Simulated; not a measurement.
The parent structure is BaLiF₃ in the cubic perovskite structure (space group Pm-3m, No. 221; a = 3.958 Å; a cell from a computed database, its experimental status unchecked). Axes: x, y, z lie along the cube axes.

Method: PBEsol (PAW, no spin-orbit coupling).

Now apply this change: uniaxial strain ε_yy = −4.81 %, all other strain components held at zero; the atoms relax in the strained cell.

Task: Predict the stress tensor and what it implies for the stiffness.

Result: Stress of the strained cell less that of the base (GPa, compression positive):
```
   2.81    0.00    0.00
   0.00    7.91    0.00
   0.00    0.00    2.81
```

Then −Δσ_ii/ε with ε = -0.0481 gives secant stiffness values (nonlinear terms included at this strain): C22 ≈ 164 GPa, C12 ≈ 58 GPa and C23 ≈ 58 GPa.

As a check, the harmonic strain energy −½ V₀ Δσ:ε is 15 meV/atom; the computed energy rise is 14 meV/atom.

No phonon test of stability was made. Many cubic perovskites are stable only at high temperature; tilts and polar distortions were not tested.
